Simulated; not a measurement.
System: AlB2-type AlB2. Method: HSE06-D3(BJ) (plane waves, PAW).

The input as run:

Input:
```yaml
crystal:
  lattice:
    - [1.4816510322, -2.5662948668, 0.0]
    - [1.4816510322, 2.5662948668, 0.0]
    - [0.0, 0.0, 3.2263195249]
  atoms:
    - { symbol: Al, position: [0.0, 0.0, 0.0] }
    - { symbol: B, position: [0.3333333333, 0.6666666667, 0.5] }
    - { symbol: B, position: [0.6666666667, 0.3333333333, 0.5] }
basis:
  ecutwfc: 460
  ecutrho_ratio: 4
  xc_grid: 2
kpoints:
  mp_grid: { grid: [12, 12, 8] }
hamiltonian:
  xc: hse06
  dispersion: d3bj
  pseudopotentials: { kind: paw }
scf:
  occupations: { method: fermi_dirac, width: 0.05 }
  convergence: { dr2_threshold: 0.0000000003 }
output:
  forces: true
  stress: true
  eigenvalues: true
```

From the output:

```
WARN output.stress: scf.exx.energy_threshold = 1e-6 eV is looser than the 3e-8 eV advised for a stress under a hybrid functional (1e-8 eV for each atom of the …
Crystal: 3 atoms, lattice volume = 24.535 Å³
Basis set: ecut = 460 eV, 563 PW (Γ), exchange–correlation on 48×48×48 points (8 copies of the dense FFT grid, shifted against one another)
Bands: 9, of which v1, the nominal top of the filled ones, is band 5 counted from 1 (4 counted from 0)
Symmetry: 24 space group operations
Space group: P6/mmm (ITA 191), of the structure as read, at distance tolerance 2.9e-5 Å
k-points: 95 of 1152
SCF iter   1: F=—  HF=-850.480576 eV  |F-HF|=—  |Δ(HF+E_count)|=         —  Δρ=3.10e-3  dr2=2.10e-3
SCF iter   2: F=—  HF=-850.480331 eV  |F-HF|=—  |Δ(HF+E_count)|=   2.45e-4  Δρ=1.22e-3  dr2=2.24e-4
  ...
SCF 1 converged in 6 iterations: F = -850.480381 eV  dr2 = 1.94e-11
Crystal: 3 atoms, lattice volume = 24.535 Å³
Initial density: handed on by an earlier stage of this run
Crystal: 3 atoms, lattice volume = 24.535 Å³
SCF iter   3: F=—  HF=-851.108274 eV  |F-HF|=—  |Δ(HF+E_count)|=   1.69e-9  Δρ=2.28e-6  dr2=6.01e-10
SCF iter   4: F=-851.108274 eV  HF=-851.108274 eV  |F-HF|=5.68e-13  |Δ(HF+E_count)|=  3.25e-11  Δρ=3.12e-7  dr2=1.29e-10
SCF 3 converged in 4 iterations: F = -851.108274 eV  dr2 = 1.29e-10
Free energy (F): -851.108274 eV
Internal energy: -851.105811 eV  (E = F + TS)
E sigma→0 (E₀):  -851.107043 eV
Fermi energy:    12.422489 eV
--- Forces (eV/Å), atoms counted from 1 ---
  atom   1  Al    -0.00000000     0.00000000     0.00000000
  atom   2  B      0.00000000     0.00000000     0.00000000
  atom   3  B      0.00000000     0.00000000     0.00000000
--- Stress (GPa, compression-positive) ---
       -0.041267      -0.000000       0.000000
       -0.000000      -0.041267       0.000000
        0.000000      -0.000000      -0.011716
  P = ⅓ Tr σ = -0.0314 GPa (-0.314 kbar)
```

The PAW data were made under PBE.

Note: the run warned that the count of filled bands differs between k points.

The program is a code for electronic structure.
